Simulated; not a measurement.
Adsorption energy and surface dipole of N on monolayer 1H WS2, one in a 3x3 cell, started at the site 'top S', worked from the runs' numbers; total energies count from the potentials' own zero.

Host crystal: monolayer 1H WS2, with a band gap (PBE, scalar-relativistic without spin-orbit coupling).

Computed with PBE (plane waves to 420 eV, PAW).

Set-up: 28 atoms; mesh 2x2x1; 0.01 eV smearing; dipole correction on; 1 atoms held, the rest relaxed; held to the part of the start's symmetry that mesh and held atoms allow; spin-polarised, ending with about 1.0 μB a cell; orders that need a larger cell were not tried, no spin-orbit, no U, no dispersion correction. At the end it is bonded to S. In PBE it is, or lies within 0.03 eV of, the lowest of the starts that converged.

| quantity | value |
|---|---|
| slab with the adsorbate | -110102.933 eV |
| clean slab, same cell and mesh | -109722.909 eV |
| reference, ½ N2(g) | -384.013 eV |
| area of the cell | 79.19 Å² |
| change of the step from the bottom to the top vacuum level | 0.663 eV |

Question: What is the adsorption energy against this reference?

Answer: E(slab + adsorbate) − E(slab) − E(reference) = 3.99 eV, so in this state the adsorbate is less stable than in the reference, at a coverage of 1.26 a nm².

Question: What dipole does adsorption add to the slab along the outward normal (Helmholtz relation, ε₀ = 0.005526 e/(V·Å))?

Answer: p = −ε₀·A·ΔV = -0.290 e·Å = -1.39 D; its negative end points to the vacuum, which raises the vacuum level.
